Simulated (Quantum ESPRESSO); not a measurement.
Worked example: self-consistent single point of LaCu2 (P6/mmm, 3 atoms in the cell) in Quantum ESPRESSO.

Method of the run: PBEsol, GBRV 1.5 ultrasoft (PBESOL) pseudopotentials (plane waves; Quantum ESPRESSO).

```xyz
3
Lattice="4.3003 0.0000 0.0000 -2.1501 3.7242 0.0000 0.0000 0.0000 3.8510" Properties=species:S:1:pos:R:3 pbc="T T T"
La     0.0000     0.0000     0.0000
Cu     0.0000     2.4828     1.9255
Cu     2.1501     1.2414     1.9255
```

Reference input (self-consistent single point, DFT, LDA (PZ), plane waves, GBRV 1.5 ultrasoft (LDA) pseudopotentials): ecutwfc = 50 Ry; ecutrho = 400 Ry; occupations = smearing; smearing = fermi-dirac; degauss = 0.0036749 Ry; potentials = {La: la_lda_v1.uspp.F.UPF, Cu: cu_lda_v1.2.uspp.F.UPF}; K_POINTS = automatic 9 9 9 0 0 0; conv_thr = 1e-11 Ry. This run's input differs from it in these lines:

```diff
@@ -25,4 +25,4 @@
 ATOMIC_SPECIES
-La   138.9055  la_lda_v1.uspp.F.UPF
-Cu    63.5460  cu_lda_v1.2.uspp.F.UPF
+La   138.9055  la_pbesol_v1.uspp.F.UPF
+Cu    63.5460  cu_pbesol_v1.2.uspp.F.UPF
 ATOMIC_POSITIONS {crystal}
```

Log, with long lists cut:

```
     Self-consistent Calculation

     iteration #  1     ecut=    50.00 Ry     beta= 0.70

---- Real-time Memory Report at c_bands before calling an iterative solver
           546 MiB given to the printing process from OS
           113 MiB allocation reported by mallinfo(arena+hblkhd)
------------------

     negative rho (up, down):  8.236E-03 0.000E+00

     total energy              =    -894.88288611 Ry
     estimated scf accuracy    <      18.28838731 Ry

     iteration #  2     ecut=    50.00 Ry     beta= 0.70

---- Real-time Memory Report at c_bands before calling an iterative solver
   [... lines left out ...]
           629 MiB given to the printing process from OS
           144 MiB allocation reported by mallinfo(arena+hblkhd)
------------------

     negative rho (up, down):  5.910E-02 0.000E+00

     total energy              =    -909.25051131 Ry
     estimated scf accuracy    <          8.3E-10 Ry

     iteration # 24     ecut=    50.00 Ry     beta= 0.70

---- Real-time Memory Report at c_bands before calling an iterative solver
           629 MiB given to the printing process from OS
           144 MiB allocation reported by mallinfo(arena+hblkhd)
------------------

     negative rho (up, down):  5.910E-02 0.000E+00
     End of self-consistent calculation

     the Fermi energy is    12.7743 ev

!    total energy              =    -909.25051131 Ry
     estimated scf accuracy    <          5.5E-12 Ry
     smearing contrib. (-TS)   =      -0.00120969 Ry
     internal energy E=F+TS    =    -909.24930162 Ry

     convergence has been achieved in  24 iterations

     negative rho (up, down):  5.910E-02 0.000E+00

     Forces acting on atoms (cartesian axes, Ry/au):

     atom    1 type  1   force =     0.00000000    0.00000000    0.00000000
   [... zero for the other atoms too ...]

     Total force =     0.000000     Total SCF correction =     0.000000

     negative rho (up, down):  5.910E-02 0.000E+00
          total   stress  (Ry/bohr**3)                   (kbar)     P=      -29.68
  -0.00020382  -0.00000000   0.00000000          -29.98       -0.00        0.00
  -0.00000000  -0.00020382   0.00000000           -0.00      -29.98        0.00
   0.00000000  -0.00000000  -0.00019761            0.00       -0.00      -29.07

   JOB DONE.
```

The run converged in 24 iterations. Against the reference run the pressure goes from -5.74 to -2.97 GPa.

The starting cell comes from a database of computed structures (which also holds hypothetical and non-ambient phases and stackings), without a prior relaxation at this level. Spin polarisation is off.

Cost on one core of a shared machine: roughly 2 min.
